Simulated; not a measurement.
**What a tighter setting buys: kpoints.mp_grid.grid, MoP (P-6m2, 2 atoms in the cell)**

```
CELL_PARAMETERS angstrom
      3.22300     0.00000     0.00000
     -1.61150     2.79120     0.00000
      0.00000     0.00000     3.19100
ATOMIC_POSITIONS crystal
  Mo 0.00000 0.00000 0.00000
  P  0.33333 0.66667 0.50000
```

Level of theory: PBE (plane waves, PAW).

Base settings: basis.ecutwfc = 420 eV; kpoints.mp_grid.grid = 12 12 10; hamiltonian.xc = pbe; hamiltonian.pseudopotentials = {kind: paw} (the program's default PAW files); scf.occupations.method = cold; scf.occupations.width = 0.1 eV.

Misses are taken against the tightest run, 29 29 25, which need not be fully converged itself. The energy is the free energy per atom.

The count of work is k-points × plane waves × bands × iterations; it is no time, and leaves out set-up, grids and terms that scale otherwise. 

The starting cell comes from a database of published, mostly measured structures (it also holds non-ambient and calculated ones), without a prior relaxation at this level. Spin polarisation is off; with an odd number of electrons in the cell that forces a metal, and a magnetic state may lie lower. The program's pressure includes its estimate of the finite-basis (Pulay) stress.

The runs (kpoints.mp_grid.grid): 1 1 1 | 2 2 2 | 3 3 3 | 4 4 3 | 5 5 4 | 6 6 5 | 7 7 6 | 8 8 7 | 10 10 8 | 11 11 10 | 12 12 10 | 13 13 11 | 16 16 14 | 19 19 16 | 23 23 20 | 29 29 25.

Question: Which is the coarsest setting among those run that, with all tighter ones, holds the energy within 20 meV/atom of the reference, and what does it save?

Answer: 5 5 4, off by 2.3 meV/atom; it needs 0.016 of the reference's count of work.

Question: What does the step from 3 3 3 to 7 7 6 buy?

Answer: It takes the miss in the energy from 220 to 4.4 meV/atom, for 5.3 times the count of work.

```tsv
kpoints.mp_grid.grid	energy less reference (meV/atom)	pressure less reference (GPa)	count of work / reference
1 1 1	3526.45	32.25	0.0013
2 2 2	507.98	9.80	0.0080
3 3 3	221.00	5.07	0.0054
4 4 3	26.60	0.61	0.0072
5 5 4	-2.26	0.32	0.016
6 6 5	1.96	0.21	0.019
7 7 6	-4.38	-0.07	0.029
8 8 7	-3.76	0.01	0.036
10 10 8	-3.82	-0.10	0.063
11 11 10	-0.19	0.00	0.087
12 12 10	1.29	0.00	0.10
13 13 11	0.96	-0.01	0.11
16 16 14	0.58	0.00	0.22
19 19 16	0.15	0.01	0.33
23 23 20	-0.31	0.00	0.56
29 29 25	0.00	0.00	1.0
```

Keys are those of the program.
